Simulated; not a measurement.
MgZnO₂ (R-3m, No. 166, 4 atoms in the cell; start mp-1221939) was calculated with dielectric-dependent PBEsol hybrid (PAW).

Settings: plane-wave cutoff 460 eV, 10×10×10 k mesh, Fermi–Dirac smearing 0.01 eV, exact-exchange fraction 0.244 as found, scalar-relativistic PAW data made under PBE.

Cell (relaxed with PBEsol):

```yaml
crystal:
  lattice:
    - [1.50283, 0.86766, 4.86936]
    - [-1.50283, 0.86766, 4.86936]
    - [0.00000, -1.73532, 4.86936]
  atoms:
    - { symbol: Mg, position: [0.00000, 0.00000, 0.00000] }
    - { symbol: Zn, position: [0.50000, 0.50000, 0.50000] }
    - { symbol: O, position: [0.25206, 0.25206, 0.25206] }
    - { symbol: O, position: [0.74794, 0.74794, 0.74794] }
```

**Question.** What does this level give for the band gap and smallest direct gap on the k points sampled?

**Answer.** 
- band gap: 5.04 eV (on the SCF k mesh) (indirect)
- smallest direct gap on the k points sampled: 5.42 eV

Note: cell and atoms aren't relaxed at this level (pressure -4.7 GPa).

The computed numbers hold no vibrational or temperature effects.

It cost roughly 8 core-minutes of CPU time.

A start named mp-… is a Materials Project structure, which need not be a measured phase.
